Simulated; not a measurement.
# Zr on the Ti site (Zr_Ti) (rock-salt TiN host)

Computed with PBE, PAW (plane waves to 420 eV). Details: 64-site cell; 4×4×4 shifted k-points; start: the Ti site; no Hubbard U; energies good to tenths of an eV; the relaxation kept the symmetry of the starting site.

Neighbours after relaxation, in Å: of the Zr atom: N 2.18, N 2.18, N 2.18, N 2.18, N 2.18, N 2.18.

Formation energies E_f are those of the neutral cell. Chemical conditions: N-rich (Δμ(Ti) = -3.43 eV, Δμ(Zr) = -3.46 eV, bounded by rock-salt ZrN; only phases computed here count, gases as isolated molecules at 0 K); Ti-rich (Δμ(Ti) = 0.00 eV, Δμ(Zr) = -0.034 eV, bounded by rock-salt ZrN; only phases computed here count, gases as isolated molecules at 0 K). Reference phases: Ti: hcp Ti, Zr: hcp Zr.

| charge | moment (μB) | point group | largest move off a lattice site (Å) | E_f, N-rich (eV) | E_f, Ti-rich (eV) |
|---|---|---|---|---|---|
| 0 | not spin-polarised | Oh | 0.06 | 0.54 | 0.54 |

Point groups are those of the whole cell at tolerances of 0.03 and 0.1 Å ("near" where only the looser one holds); none is given for unsettled states.

All states together cost about 5 core-minutes (a rough figure).
